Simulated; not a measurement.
Cell and atoms of amorphous Si$_{24}$O$_{47}$F$_{2}$: The frame is taken from the quench, at a set temperature of 300 K (mean kinetic temperature of the stretch 324 K), run with the CHGNet potential and a short-range wall. O and F atoms were pushed apart under 1.9 Å during the dynamics, to hinder bonds among them. The volume is set by the preparation, not predicted. It is a model cell: composition and starting density were chosen by hand, and all elements were melted together. The stretch lasted under a few ps.

```
F2O47Si24
1.0
   10.60368     0.00000     0.00000
    0.00000    10.60368     0.00000
    0.00000     0.00000    10.60368
Si O F
24 47 2
Cartesian
  4.71445   8.77562   7.51807
  3.62562   2.66385   1.84526
  1.39135   5.05469   8.85950
  7.18048   8.04890   9.50122
  2.37465   7.87105   3.65900
  8.66191   5.37926   5.02564
  9.72249   0.42517   4.31818
  8.88164   0.93966   1.36948
  2.34721   7.95631   9.63370
  5.74435   6.07299   6.06621
  3.18580   2.87798   9.25959
  0.33359   1.64698   8.22888
  9.98758   8.87878   0.33816
  9.87235   7.99772   3.49596
  1.95282   1.91481   4.35940
  0.59907   3.84800   6.16737
  6.04327   0.91782   2.81977
  9.55954   3.53124  10.21387
  4.11836  10.28046   4.96829
  7.07799   5.10130   9.61525
  7.58793   2.54706   4.98976
  5.75839   3.42659   7.55636
  4.43888   5.63951   3.20155
  5.07706   6.80221   0.47464
  5.03714   7.45736   6.54237
  2.78433   4.45640   9.40210
  5.07791   6.56118   2.06004
  0.99711   8.75457  10.28835
  3.34234   8.70253   8.46341
  5.68819   5.33273  10.43396
  9.01293   2.55886   0.89782
  6.96922   3.79496   8.64497
  7.33477   0.59894   1.79951
  1.38485   4.67650   7.27524
  4.13473   4.17261   2.33828
  9.41173   9.38422   4.31798
  1.48998   3.37849   4.89841
  5.46105  10.32563   3.82386
  3.04309   6.37288   3.69082
  8.72057   8.46053   9.92087
  3.29981   2.46994   0.24529
  3.29288   1.20543   5.03457
  6.29549   7.99019   0.29267
  9.98807   4.91840   5.80361
  4.68928   9.96202   6.44111
  3.56592   7.26800  10.53565
  1.86780   2.02842   8.62922
  0.18782   4.57284   9.85856
  6.59948   2.64479   6.31576
  8.15774   3.96972   4.46733
  8.43054   4.75189  10.42411
  3.12428   9.03483   4.55250
  2.37632   2.17319   2.79110
  5.37076   5.70522   4.52374
  7.36635   6.52116   8.89346
  0.08118   2.35949   6.80049
  8.57041   1.27337   5.19628
  9.71546   0.91828   2.79331
  9.71043   2.33037   9.19938
  9.05693   6.68676   4.01688
  0.81499   7.83523   3.88704
  0.65246   0.91629   4.71186
  5.17945   4.83502   6.98033
  4.52750   2.62653   8.35764
  4.84192   1.58712   2.02033
  6.16192   8.87591   8.41945
  6.54934   2.10815   3.79189
  7.45669   5.99670   5.93041
  9.84383   8.14218   1.82812
  9.62523  10.50269   0.35542
  1.65201   6.63784   8.86027
  0.06445   0.06866   8.07587
  2.49909   8.33571   2.10808
```

Computed with PBE, scalar-relativistic without spin-orbit coupling (plane waves to 420 eV, PAW). Sampling: the zone centre alone; Fermi-Dirac width 0.02 eV; no spin polarisation.

**Question.** What static pressure (without the ions' kinetic part) does the frame have on this sampling and cutoff?

**Answer.** -4.47 GPa

**Question.** Give the DFT forces beside those of the CHGNet potential, and the mean absolute difference of the components.

**Answer.** 
```
atom     Fx     Fy     Fz  Fx CHGNet  Fy CHGNet  Fz CHGNet
----  -----  -----  -----  ---------  ---------  ---------
Si1    1.70  -1.56   1.45       1.53      -1.61       1.59
Si2    0.84  -0.01   0.21       0.76       0.01       0.16
Si3    0.55   0.89   0.20       0.45       1.05       0.23
Si4   -0.54  -0.17  -0.34      -0.44      -0.19      -0.33
Si5    1.53   0.30  -1.41       1.40       0.10      -0.80
Si6   -0.17   2.34  -0.11      -0.17       2.34      -0.08
Si7    0.23   0.28   0.00       0.28       0.34       0.16
Si8    0.47   1.98   1.11       0.44       1.99       0.92
Si9   -0.01  -1.67  -1.12      -0.12      -1.55      -1.03
Si10   1.63  -0.49  -0.59       1.57      -0.43      -0.61
Si11  -0.94  -0.19   1.13      -0.92      -0.25       1.19
Si12  -1.22   0.95   0.27      -1.24       1.45       0.37
Si13  -0.02   0.44  -0.76       0.02       0.41      -0.82
Si14  -0.50   0.59  -0.04      -0.50       0.64      -0.11
Si15  -0.42  -1.57  -0.45      -0.42      -1.42      -0.45
Si16  -1.83  -0.89   0.22      -1.89      -0.83      -0.04
Si17   0.97   0.45   0.79       0.94       0.40       0.71
Si18  -2.01   0.89   2.31      -2.13       1.14       2.44
Si19   0.40   1.38  -2.20       0.50       1.38      -2.19
Si20   0.35  -0.21   0.16       0.44      -0.15       0.15
Si21  -2.56  -1.01  -0.55      -2.53      -0.84      -0.47
Si22   1.55  -0.48  -0.42       1.56      -0.57      -0.42
Si23  -1.22  -1.26  -0.64      -1.08      -1.38      -0.70
Si24   0.72   0.22  -0.72       0.62       0.18      -0.73
O25   -0.08  -0.49   0.32      -0.05      -0.49       0.33
O26    0.82  -0.96  -0.19       0.78      -1.09      -0.23
O27    0.22   0.51   0.11       0.22       0.56       0.01
O28   -0.17  -0.48   0.21      -0.28      -0.54       0.27
O29   -0.24   0.27  -0.17      -0.13       0.26      -0.30
O30   -1.05   1.34   0.59      -0.99       1.38       0.57
O31    0.74  -0.54  -0.01       0.83      -0.65       0.04
O32   -1.25  -0.23  -0.77      -1.36      -0.30      -0.83
O33   -0.96  -0.64  -0.09      -0.92      -0.63      -0.06
O34    0.15  -0.05   0.50       0.14      -0.17       0.50
O35   -0.15   0.78   1.16      -0.15       0.77       1.22
O36    0.12   0.30  -0.21       0.16       0.25      -0.27
O37    0.49   0.67   0.19       0.42       0.73       0.27
O38   -1.68   0.00   0.94      -1.78      -0.01       0.97
O39   -0.49   0.34   0.30      -0.42       0.39       0.23
O40    0.39  -0.16  -0.01       0.53      -0.25       0.04
O41    0.03   0.03   0.07       0.06       0.07      -0.02
O42    0.59  -1.71  -0.03       0.61      -1.88       0.00
O43   -1.24  -1.21  -0.36      -1.28      -1.16      -0.44
O44    1.39  -0.56   0.51       1.47      -0.60       0.55
O45   -0.21   1.00   0.18      -0.25       1.01       0.17
O46    0.73  -0.09   0.55       0.82      -0.04       0.67
O47    0.81  -0.08   0.75       0.77      -0.09       0.77
O48    0.62  -0.30  -0.07       0.73      -0.33      -0.13
O49   -0.64   0.60   1.30      -0.59       0.63       1.29
O50   -0.21  -0.81  -0.84      -0.16      -0.88      -0.96
O51    0.42  -0.88   0.13       0.42      -0.96       0.17
O52   -0.08  -0.12  -0.13      -0.05      -0.02      -0.21
O53   -0.42   0.03  -0.20      -0.36       0.03      -0.14
O54   -0.33  -0.53  -0.74      -0.43      -0.50      -0.77
O55   -0.22   0.90  -0.69      -0.24       1.00      -0.61
O56    0.05   1.71  -0.54       0.12       1.64      -0.39
O57    1.47  -0.81  -0.23       1.45      -0.77      -0.27
O58   -0.48   0.07  -1.31      -0.53       0.00      -1.33
O59    1.76  -2.08  -2.56       1.95      -2.22      -2.79
O60   -0.18  -0.88   0.02      -0.15      -0.87      -0.04
O61    0.07  -0.49   0.99       0.04      -0.45       0.87
O62    0.62  -0.42  -0.37       0.64      -0.46      -0.39
O63   -0.17   0.27   0.10      -0.11       0.25       0.07
O64    0.46   0.21  -0.60       0.42       0.28      -0.58
O65   -0.75   0.07  -0.75      -0.74       0.08      -0.67
O66   -0.03  -0.10   0.27      -0.12      -0.12       0.26
O67    0.68   0.50   0.52       0.66       0.46       0.53
O68   -1.62   0.44   0.93      -1.66       0.47       0.99
O69   -0.12   0.51  -0.44      -0.14       0.53      -0.45
O70    0.31  -0.17   0.63       0.31      -0.22       0.76
O71   -0.20   1.88   0.65      -0.19       1.92       0.65
F72    0.32   0.94   0.25       0.22       0.48       0.22
F73    0.18   0.23   0.64       0.20       0.29       0.27
```
(forces in eV/Å)
Mean absolute difference 0.068 eV/Å against an r.m.s. DFT component of 0.84 eV/Å.
